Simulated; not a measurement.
Method: PBE (plane waves to 420 eV, PAW).

Host crystal: monoclinic ZrO2, with a band gap (PBE, scalar-relativistic without spin-orbit coupling).

Electrostatic potential energy of an electron, averaged over planes parallel to the surface, in eV from the highest filled level, for NH3 on the 1x1 (100) surface of monoclinic ZrO2 (cut with top plane 2 O), one in a 1x1 cell, started at the site 'top O':

(z (Å), V (eV)): (5.51, 7.25); (5.80, 7.25); (6.09, 7.25); (6.38, 7.25); (6.67, 7.25); (6.96, 7.25); (7.25, 7.25); (7.54, 7.25); (7.83, 7.24); (8.12, 7.20); (8.41, 7.13); (8.70, 6.91); (8.99, 6.34); (9.28, 4.13); (9.57, 0.88); (9.86, -1.65); (10.15, -3.55); (10.44, -5.86); (10.73, -8.43); (11.02, -9.16); (11.31, -8.40); (11.60, -6.04); (11.89, -5.26); (12.18, -5.41); (12.47, -7.23); (12.76, -9.16); (13.05, -9.16); (13.34, -7.56); (13.63, -4.88); (13.92, -2.67); (14.21, -1.46); (14.50, -1.49); (14.79, -1.46); (15.08, -2.67); (15.37, -4.88); (15.66, -7.56); (15.95, -9.11); (16.24, -8.97); (16.53, -7.10); (16.82, -5.52); (17.11, -5.43); (17.40, -5.99); (17.69, -8.05); (17.98, -8.88); (18.27, -8.43); (18.56, -5.91); (18.85, -3.66); (19.14, -2.01); (19.43, -0.25); (19.72, 1.18); (20.01, 1.78); (20.30, 2.18); (20.59, 2.50); (20.88, 3.49); (21.17, 4.64); (21.46, 5.02); (21.75, 5.15); (22.04, 5.20); (22.33, 5.22); (22.62, 5.23); (22.91, 5.23); (23.20, 5.23); (23.49, 5.23); (23.78, 5.23); (24.07, 5.23); (24.36, 5.23); (24.65, 5.23); (24.94, 5.23); (25.23, 5.23)

Model: 28-atom slab, 9.4 Å thick at the start under the adsorbate (thin: gaps and levels are the slab's own), 4x4x1 mesh, Fermi-Dirac 0.01 eV, dipole correction, 12 atoms held, the rest relaxed; no symmetry held; no spin, no spin-orbit, no U, no dispersion correction. At the end it is bonded to Zr. In PBE it is, or lies within 0.03 eV of, the lowest of the starts that converged.

The surface cell has an area of 28.19 Å². What dipole along the normal does the step between the two vacuum levels imply?

the top vacuum level lies 2.02 eV below the bottom one; p = −ε₀ A ΔV (ε₀ = 0.005526 e/(V·Å)) gives 0.32 e·Å a cell.
